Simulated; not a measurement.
Most stable of the computed structures of the (111)A surface of zinc-blende ZnSe (Zn plane on top) against the chemical potentials. Δμ(H) counts from half an H2 molecule at 0 K; Δμ(Zn) runs from -1.43 eV (Se-rich) to 0 (Zn-rich), a span set by the bulk's formation energy. Candidates: H on every top atom; 2x2 with 1 H on 4 top atoms [spin start, no net moment]; 2x2 Se adatom at H3; relaxed from the ideal Zn-terminated 1x1 (like top atoms buckled by 1.0 Å); 2x2 Zn vacancy; Se trimer, 2x2 (1 Se–Se bonds broke); 2x2 with 2 H on 4 top atoms; 2x2 Zn adatom at H3 (3 Se–Zn bonds broke); Zn trimer, 2x2; 2x2 Zn adatom at T1 (3 Se–Zn bonds broke); 2x2 with 3 H on 4 top atoms [spin, 0.5 μB a cell]; 2x2 Zn adatom at T4; 2x2 Se adatom at T4 (1 Se–Se bonds broke); 2x2 Se adatom at T1. Reservoirs: Zn: hcp Zn, Se: trigonal Se. These are constructed structures in small cells; real faces may alloy, dewet or reconstruct in larger ones, and not all known structures of the face are among them. Slabs of about 14 Å with all that they carry, Fermi-Dirac smearing of 0.025 eV. Bottom of the slabs: H caps. Relaxed from the named starts with such symmetry as they have, on meshes of like density; energies extrapolated to zero smearing; no spin-orbit coupling, no U. Spin-polarised runs, if any, are marked in brackets, and their order is one that fits the cell; the others ran without spin.

All values below come from PBE (plane waves to 420 eV, PAW).

| Δμ(H) (eV) | Δμ(Zn) = -1.43 eV | Δμ(Zn) = -1.07 eV | Δμ(Zn) = -0.71 eV | Δμ(Zn) = -0.36 eV | Δμ(Zn) = 0.00 eV |
|---|---|---|---|---|---|
| -2.0 | 2x2 Zn vacancy | 2x2 Zn vacancy | 2x2 Zn vacancy | 2x2 Zn vacancy | 2x2 Zn vacancy |
| -1.5 | 2x2 Zn vacancy | 2x2 Zn vacancy | 2x2 Zn vacancy | 2x2 Zn vacancy | 2x2 Zn vacancy |
| -1.0 | 2x2 Zn vacancy | 2x2 Zn vacancy | 2x2 Zn vacancy | 2x2 Zn vacancy | 2x2 Zn vacancy |
| -0.5 | 2x2 Zn vacancy | 2x2 Zn vacancy | 2x2 Zn vacancy | 2x2 Zn vacancy | 2x2 Zn vacancy |
| 0.0 | 2x2 Zn vacancy | 2x2 Zn vacancy | 2x2 Zn vacancy | 2x2 Zn vacancy | 2x2 Zn vacancy |

Of these candidates, the 2x2 Zn vacancy is the most stable at every point of the table, from Se-rich to Zn-rich.
